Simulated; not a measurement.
## CuCl: thickness series

Base system: CuCl in the zinc blende structure (space group F-43m, No. 216).

```xyz
2
Lattice="0.0000 2.6787 2.6787 2.6787 0.0000 2.6787 2.6787 2.6787 0.0000" Properties=species:S:1:pos:R:3 pbc="T T T"
Cl     1.3394     1.3394     1.3394
Cu     0.0000     0.0000     0.0000
```

Cartesian axes are those of the cell as printed.

Free-standing slabs (2 atom(s) a layer) normal to [110] with 15 Å of vacuum; in-plane cell held at bulk.

All numbers come from r2SCAN, spin-orbit coupling left out.

Notes on the quantities. layer's space group: with vacuum.

| change | band gap | shortest interatomic distance | layer's space group |
|---|---|---|---|
| base | 0.97 eV | 4.384 bohr | – |
| 1 layer | 2.78 eV | ? | Pmm2 (No. 25) |
| 2 layers | 1.78 eV | 4.192 bohr | Pmn2_1 (No. 31) |
| 3 layers | 1.78 eV | 4.202 bohr | Pmm2 (No. 25) |
| 4 layers | 1.96 eV | 4.172 bohr | Pmn2_1 (No. 31) |
| 5 layers | 1.47 eV | 4.216 bohr | Pmm2 (No. 25) |
| 6 layers | 1.86 eV | 4.186 bohr | Pmn2_1 (No. 31) |
| 7 layers | 1.43 eV | ? | Pmm2 (No. 25) |

Q: Complete the table.

A: 
- 1 layer, shortest interatomic distance: 3.892 bohr
- 7 layers, shortest interatomic distance: 4.165 bohr

Whether these cells are dynamically stable was not tested. No Hubbard U is applied. All final runs are without spin polarisation.
